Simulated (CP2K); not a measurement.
# Short convergence ladders for CdHgSe2 (R3m, 4 atoms in the cell)

```
CELL_PARAMETERS angstrom
      7.51146     0.00000     0.00000
      6.25722     4.15564     0.00000
      6.25722     1.88854     3.70172
ATOMIC_POSITIONS crystal
  Cd 0.50268 0.50268 0.50268
  Hg 0.99985 0.99985 0.99985
  Se 0.87420 0.87420 0.87420
  Se 0.37560 0.37560 0.37560
```

Base method: PBEsol, GPW, DZVP-MOLOPT-SR-GTH basis, GTH-PBE potentials (GTH_POTENTIALS) (CP2K 2026.2).

Base settings: CUTOFF = 500 Ry; REL_CUTOFF = 60 Ry; SMEAR/METHOD = GAUSSIAN; SIGMA = 0.1 eV; KPOINTS/SCHEME = MONKHORST-PACK 3 3 3; XC_FUNCTIONAL = PBE:PBESOL; Cd/BASIS_SET = DZVP-MOLOPT-SR-GTH; Cd/POTENTIAL = GTH-PBE-q12; Hg/BASIS_SET = DZVP-MOLOPT-SR-GTH; Hg/POTENTIAL = GTH-PBE-q12.

Core times come from one kind of shared machine, to one figure; runs under 30 s give none.

**The setting basis**

Level: DFT PBEsol, GPW, GTH-PBE potentials. The SR-GTH sets were run with the potentials of GTH_POTENTIALS, the PBE-GTH sets with those of POTENTIAL_UZH, so steps between the two families can also hold a change of potential.

Moved along: Cd/BASIS_SET, Hg/BASIS_SET, Se/BASIS_SET.

The second cell is the first with its lattice scaled by 0.98.

The mesh stays at the base's, so the ladder's end is converged at best in this setting alone.

The sets are ordered by size and need not be nested.

Only quantities that move along the ladder and can be compared are tabulated.

| basis (functions) | energy of the compressed cell less the first (meV/atom) | pressure (GPa) | largest difference of a force vector from the last step's (eV/Å) | core time / last (rough) |
|---|---|---|---|---|
| SZV-MOLOPT-SR-GTH (26) | 69.39 | 4.34 | 0.092 | 0.4 |
| DZVP-MOLOPT-PBE-GTH-q12; DZVP-MOLOPT-PBE-GTH-q6 (76) | 30.51 | 1.07 | 0.013 | 0.7 |
| DZVP-MOLOPT-SR-GTH (76) | 31.22 | 1.17 | 0.037 | 0.6 |
| TZVP-MOLOPT-PBE-GTH-q12; TZVP-MOLOPT-PBE-GTH-q6 (102) | 30.13 | 1.05 | 0.013 | 0.6 |
| TZVP-MOLOPT-SR-GTH (102) | 29.49 | 1.00 | 0.006 | 0.6 |
| TZV2P-MOLOPT-SR-GTH (126) | 29.31 | 0.98 | 0.008 | 0.5 |
| TZV2P-MOLOPT-PBE-GTH-q12; TZV2P-MOLOPT-PBE-GTH-q6 (140) | 27.08 | 0.78 | 0.000 | 1 |

Coarsest basis (functions) that holds the energy of the compressed cell less the first within 2 meV/atom: not settled: the last two steps still differ by 2.2 meV/atom, over half the tolerance, so the ladder does not show it.

Coarsest basis (functions) that holds the forces within 0.02 eV/Å of the last step, with all finer ones: TZVP-MOLOPT-PBE-GTH-q12; TZVP-MOLOPT-PBE-GTH-q6 (102); the step before is off by 0.037 eV/Å.

State of the pressure at the end of the ladder: still drifting one way, by 0.22 GPa over the last two steps, so the last step is no safe reference.

**The setting rel cutoff**

The mesh stays at the base's, so the ladder's end is converged at best in this setting alone.

Only quantities that move along the ladder and can be compared are tabulated.

| REL_CUTOFF | free energy less the last step's (meV/atom) | largest difference of a force vector from the last step's (eV/Å) | core time / last (rough) |
|---|---|---|---|
| 30 Ry | -0.81 | 0.038 | 0.3 |
| 40 Ry | 0.00 | 0.001 | 0.4 |
| 50 Ry | 0.00 | 0.000 | 0.4 |
| 60 Ry | 0.00 | 0.000 | 0.4 |
| 80 Ry | 0.00 | 0.000 | 0.6 |
| 100 Ry | 0.00 | 0.000 | 1 |

Coarsest REL_CUTOFF that holds the forces within 0.005 eV/Å of the last step, with all finer ones: 40 Ry, at about 0.4 of the last step's time; the step before is off by 0.038 eV/Å.

Coarsest REL_CUTOFF that holds the free energy within 0.5 meV/atom of the last step, with all finer ones: 40 Ry, at about 0.4 of the last step's time; the step before is off by 0.81 meV/atom.

**The cutoff of the density grid**

The mesh stays at the base's, so the ladder's end is converged at best in this setting alone.

Only quantities that move along the ladder and can be compared are tabulated.

| CUTOFF | largest difference of a force vector from the last step's (eV/Å) | core time / last (rough) |
|---|---|---|
| 180 Ry | 0.003 | 0.7 |
| 220 Ry | 0.014 | 1 |
| 280 Ry | 0.008 | 0.6 |
| 350 Ry | 0.006 | 0.7 |
| 450 Ry | 0.002 | 0.7 |
| 500 Ry | 0.001 | 0.8 |
| 600 Ry | 0.000 | 1 |

Coarsest CUTOFF that holds the forces within 0.005 eV/Å of the last step, with all finer ones: 450 Ry; the step before is off by 0.006 eV/Å.

On the base run: the starting cell comes from a database of computed structures (which also holds hypothetical and non-ambient phases and stackings), without a prior relaxation at this level. Its lattice was rescaled by up to half a per cent. One atom was moved a little off its site on purpose. Values carry the incompleteness of an atom-centred basis. The potentials were made for another functional than the one used. The run gives no clean gap (levels at the Fermi energy touch, overlap or are partly filled at this smearing), which alone does not show that the compound is a metal. Without a gap this mesh is coarse (it stands for a supercell whose shortest vector is 13 Å).

Left out of this page: 1 run of the series stopped by limits of time or memory; 2 runs of the series unsound by tests on forces, stress, charge or solver warnings.
